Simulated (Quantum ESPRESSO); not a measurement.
Output of a Quantum ESPRESSO run (abridged):

```
     G-vector sticks info
     --------------------
     sticks:   dense  smooth     PW     G-vecs:    dense   smooth      PW
     Sum        6611    3323    907               349909   123601   17863

     bravais-lattice index     =            8
     lattice parameter (alat)  =      20.9781  a.u.
     unit-cell volume          =    2589.3475 (a.u.)^3
     number of atoms/cell      =           28
     number of atomic types    =            3
     number of electrons       =       192.00
     number of Kohn-Sham states=          102
     kinetic-energy cutoff     =      50.0000  Ry
     charge density cutoff     =     400.0000  Ry
     scf convergence threshold =      1.0E-11
     mixing beta               =       0.7000
     number of iterations used =            8  plain     mixing
     Exchange-correlation= SLA  PW   PSX  PSC
                           (   1   4  10   8   0   0   0)

     crystal axes: (cart. coord. in units of alat)
               a(1) = (   1.000000   0.000000   0.000000 )
               a(2) = (   0.000000   0.473243   0.000000 )
               a(3) = (   0.000000   0.000000   0.592665 )

     reciprocal axes: (cart. coord. in units 2 pi/alat)
               b(1) = (  1.000000  0.000000  0.000000 )
               b(2) = (  0.000000  2.113078  0.000000 )
               b(3) = (  0.000000  0.000000  1.687295 )

     ./ti_pbesol_v1.4.uspp.F.UPF
     Pseudo is Ultrasoft + core correction, Zval = 12.0
     Using radial grid of  851 points,  6 beta functions with:
     Q(r) pseudized with  6 coefficients,  rinner =    1.000   1.000   1.000
                                                       1.000   1.000

     ./s_pbesol_v1.4.uspp.F.UPF
     Pseudo is Ultrasoft + core correction, Zval =  6.0
     Using radial grid of  907 points,  6 beta functions with:
     Q(r) pseudized with  8 coefficients,  rinner =    1.300   1.300   1.300
   [... lines left out ...]
         3        Ti     tau(   3) = (  0.4429400  0.7500000  0.3425700  )
         4        Ti     tau(   4) = (  0.5570600  0.2500000  0.6574300  )
         5        S      tau(   5) = (  0.8449900  0.2500000  0.4759100  )
         6        S      tau(   6) = (  0.1550100  0.7500000  0.5240900  )
   [... 17 lines left out ...]
        24        O      tau(  24) = (  0.3738400  0.0197700  0.1368400  )
        25        O      tau(  25) = (  0.3738400  0.4802300  0.1368400  )
        26        O      tau(  26) = (  0.6261600  0.5197700  0.8631600  )
        27        O      tau(  27) = (  0.1261600  0.5197700  0.6368400  )
        28        O      tau(  28) = (  0.8738400  0.4802300  0.3631600  )

     number of k points=     2
                       cart. coord. in units 2pi/alat
        k(    1) = (   0.2500000   0.3521797   0.4218238), wk =   1.3333333
        k(    2) = (   0.2500000  -1.0565391   0.4218238), wk =   0.6666667

     Dense  grid:   349909 G-vectors     FFT dimensions: ( 144,  64,  80)

     Smooth grid:   123601 G-vectors     FFT dimensions: (  96,  48,  60)

     Initial potential from superposition of free atoms

     starting charge     187.9997, renormalised to     192.0000

     negative rho (up, down):  4.667E-03 0.000E+00
     Self-consistent Calculation

     iteration #  1     ecut=    50.00 Ry     beta= 0.70
     Davidson diagonalization with overlap

---- Real-time Memory Report at c_bands before calling an iterative solver
          1165 MiB given to the printing process from OS
           325 MiB allocation reported by mallinfo(arena+hblkhd)
------------------
     ethr =  1.00E-02,  avg # of iterations =  2.0

     negative rho (up, down):  5.521E-03 0.000E+00

     total energy              =   -1214.67311551 Ry
     estimated scf accuracy    <       7.23568851 Ry

     iteration #  2     ecut=    50.00 Ry     beta= 0.70
     Davidson diagonalization with overlap

---- Real-time Memory Report at c_bands before calling an iterative solver
          1360 MiB given to the printing process from OS
           372 MiB allocation reported by mallinfo(arena+hblkhd)
------------------
     ethr =  3.77E-03,  avg # of iterations =  5.5

     negative rho (up, down):  2.741E-03 0.000E+00

     total energy              =   -1212.47199855 Ry
   [... lines left out ...]
     estimated scf accuracy    <       4.91600350 Ry

   [... 15 blocks of this kind left out ...]

     iteration # 19     ecut=    50.00 Ry     beta= 0.70
     Davidson diagonalization with overlap

---- Real-time Memory Report at c_bands before calling an iterative solver
          1391 MiB given to the printing process from OS
           402 MiB allocation reported by mallinfo(arena+hblkhd)
------------------
     ethr =  1.00E-13,  avg # of iterations =  1.0

     negative rho (up, down):  4.495E-03 0.000E+00

     total energy              =   -1218.63871750 Ry
     estimated scf accuracy    <          4.4E-11 Ry

     iteration # 20     ecut=    50.00 Ry     beta= 0.70
     Davidson diagonalization with overlap

---- Real-time Memory Report at c_bands before calling an iterative solver
          1391 MiB given to the printing process from OS
           402 MiB allocation reported by mallinfo(arena+hblkhd)
------------------
     ethr =  1.00E-13,  avg # of iterations =  2.0

     negative rho (up, down):  4.495E-03 0.000E+00
     End of self-consistent calculation

          k = 0.2500 0.3522 0.4218 ( 15453 PWs)   bands (ev):

   -53.3231 -53.3231 -53.3203 -53.3203 -29.7821 -29.7821 -29.7730 -29.7730
   -29.7409 -29.7404 -29.7325 -29.7320 -29.7021 -29.7021 -29.6802 -29.6802
   -20.4576 -20.4276 -20.3947 -20.3881 -16.1735 -16.1438 -16.0994 -16.0464
   -16.0341 -16.0297 -16.0039 -15.9937 -15.9767 -15.9711 -15.9628 -15.9514
   -13.1339 -13.1245 -12.8513 -12.8508  -6.6319  -6.3904  -6.2339  -6.1218
    -4.3989  -4.3426  -4.1835  -4.0321  -3.8977  -3.8657  -3.7846  -3.7216
    -3.7083  -3.6471  -3.5658  -3.5447  -1.0236  -0.9927  -0.9243  -0.9065
    -0.8775  -0.8409  -0.8024  -0.7536  -0.5968  -0.4766  -0.4136  -0.3234
    -0.2324  -0.1592  -0.0992  -0.0235   0.0222   0.0842   0.1192   0.2422
     0.2908   0.3995   0.5268   0.5855   0.6761   0.8587   0.8666   1.1113
     1.1995   1.2851   1.7944   1.8114   1.9113   2.0203   2.1407   2.2322
     2.3463   2.3806   2.4498   2.5112   2.6174   2.6675   2.9353   2.9646
     5.6995   5.7213   5.7612   5.7716   5.9173   5.9246

     occupation numbers
     1.0000   1.0000   1.0000   1.0000   1.0000   1.0000   1.0000   1.0000
     1.0000   1.0000   1.0000   1.0000   1.0000   1.0000   1.0000   1.0000
     1.0000   1.0000   1.0000   1.0000   1.0000   1.0000   1.0000   1.0000
     1.0000   1.0000   1.0000   1.0000   1.0000   1.0000   1.0000   1.0000
     1.0000   1.0000   1.0000   1.0000   1.0000   1.0000   1.0000   1.0000
     1.0000   1.0000   1.0000   1.0000   1.0000   1.0000   1.0000   1.0000
     1.0000   1.0000   1.0000   1.0000   1.0000   1.0000   1.0000   1.0000
     1.0000   1.0000   1.0000   1.0000   1.0000   1.0000   1.0000   1.0000
     1.0000   1.0000   1.0000   1.0000   1.0000   1.0000   1.0000   1.0000
     1.0000   1.0000   1.0000   1.0000   1.0000   1.0000   1.0000   1.0000
     1.0000   1.0000   1.0000   1.0000   1.0000   1.0000   1.0000   1.0000
     1.0000   1.0000   1.0000   1.0000   1.0000   1.0000   1.0000   1.0000
     0.0000   0.0000   0.0000   0.0000   0.0000   0.0000

          k = 0.2500-1.0565 0.4218 ( 15474 PWs)   bands (ev):

   [... lines left out ...]
     highest occupied, lowest unoccupied level (ev):     2.9646    5.6995
!    total energy              =   -1218.63871750 Ry
   [... lines left out ...]

     negative rho (up, down):  4.495E-03 0.000E+00

     Forces acting on atoms (cartesian axes, Ry/au):

     atom    1 type  1   force =    -0.00278381    0.00000000    0.00297661
     atom    2 type  1   force =     0.00278381    0.00000000   -0.00297661
     atom    3 type  1   force =     0.00278381   -0.00000000    0.00297661
     atom    4 type  1   force =    -0.00278381   -0.00000000   -0.00297661
     atom    5 type  2   force =     0.00358263    0.00000000   -0.00042546
     atom    6 type  2   force =    -0.00358263    0.00000000    0.00042546
   [... 17 lines left out ...]
     atom   24 type  3   force =     0.00773553   -0.02922758    0.01829657
     atom   25 type  3   force =     0.00773553    0.02922758    0.01829657
     atom   26 type  3   force =    -0.00773553   -0.02922758   -0.01829657
     atom   27 type  3   force =    -0.00773553   -0.02922758    0.01829657
     atom   28 type  3   force =     0.00773553    0.02922758   -0.01829657

     Total force =     0.143729     Total SCF correction =     0.000005

     negative rho (up, down):  4.495E-03 0.000E+00
          total   stress  (Ry/bohr**3)                   (kbar)     P=       21.56
   0.00014527   0.00000000   0.00000000           21.37        0.00        0.00
   0.00000000   0.00014890   0.00000000            0.00       21.90        0.00
   0.00000000   0.00000000   0.00014547            0.00        0.00       21.40

   JOB DONE.
```

**Question.** What input produced this log?

**Answer.** Other spellings and defaults could give the same log, and not every line can be read from it. The input that was run (DFT, PBEsol, plane waves, GBRV 1.5 ultrasoft (PBESOL) pseudopotentials):

```fortran
&CONTROL
  calculation = 'scf'
  outdir = './tmp/'
  pseudo_dir = './'
  verbosity = 'high'
  tprnfor = .true.
  tstress = .true.
/
&SYSTEM
  ibrav = 8
  A = 11.101120000
  B = 5.253530000
  C = 6.579240000
  nat = 28
  ntyp = 3
  ecutwfc = 50
  ecutrho = 400
  occupations = 'fixed'
  nbnd = 102
/
&ELECTRONS
  conv_thr = 1.0e-11
/
ATOMIC_SPECIES
Ti    47.8670  ti_pbesol_v1.4.uspp.F.UPF
S     32.0600  s_pbesol_v1.4.uspp.F.UPF
O     15.9990  o_pbesol_v1.2.uspp.F.UPF
ATOMIC_POSITIONS {angstrom}
Ti    0.633429907    1.313382500    5.543470247
Ti   10.467690093    3.940147500    1.035769753
Ti    4.917130093    3.940147500    2.253850247
Ti    6.183989907    1.313382500    4.325389753
S     9.380335389    1.313382500    3.131126108
S     1.720784611    3.940147500    3.448113892
S     7.271344611    3.940147500    6.420746108
S     3.829775389    1.313382500    0.158493892
O    10.091029091    1.313382500    4.419275508
O     1.010090909    3.940147500    2.159964492
O     6.560650909    3.940147500    1.129655508
O     4.540469091    1.313382500    5.449584492
O     5.550560000    2.626765000    3.289620000
O     0.000000000    2.626765000    0.000000000
O     0.000000000    0.000000000    0.000000000
O     5.550560000    0.000000000    3.289620000
O     2.389849114    1.313382500    6.443839241
O     8.711270886    3.940147500    0.135400759
O     3.160710886    3.940147500    3.154219241
O     7.940409114    1.313382500    3.425020759
O     9.700602701    0.103862288    2.389316798
O     1.400517299    5.149667712    4.189923202
O     6.951077299    5.149667712    5.678936798
O     4.150042701    0.103862288    0.900303202
O     4.150042701    2.522902712    0.900303202
O     6.951077299    2.730627288    5.678936798
O     1.400517299    2.730627288    4.189923202
O     9.700602701    2.522902712    2.389316798
K_POINTS {automatic}
2 3 2  1 1 1
```

The starting cell comes from a database of computed structures (which also holds hypothetical and non-ambient phases and stackings), without a prior relaxation at this level. The shifted mesh does not hold Γ, so a gap read on it misses any band edge there.
